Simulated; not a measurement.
A 64-atom cell of (Si,C) started in the diamond structure, site fractions Si 0.984, C 0.016, short-range order -0.02 in the first shell of the mixed sites (0 is random, a negative value favours unlike neighbours), space group P-43m at the end, an ordered arrangement that its symmetry holds. The mixed sublattice has 64 sites.

The mixing enthalpy is taken against the end members in the diamond type, relaxed in the same cell and mesh.

The numbers are results of PBE (plane waves to 420 eV, PAW), not measurements. No spin–orbit coupling; PBE gaps are too small against experiment. Its k-point mesh 2×2×2, Fermi–Dirac width 0.01 eV.

```json
[
 {"cell": "Si", "energy at zero smearing (eV)": "-40691.690"},
 {"cell": "C", "energy at zero smearing (eV)": "-16051.644"},
 {"cell": "CSi63", "energy at zero smearing (eV)": "-40305.349"}
]
```

**Question.** Work out the mixing enthalpy per mixed site and the interaction parameter Ω of a regular solution.

**Answer.** With x = 1/64 of the second end member, ΔH = [-40305.349 − 63/64 × (-40691.690) − 1/64 × (-16051.644)] / 64 = 21 meV against the separate end members. Ω = ΔH / x(1 − x) = 1362 meV.
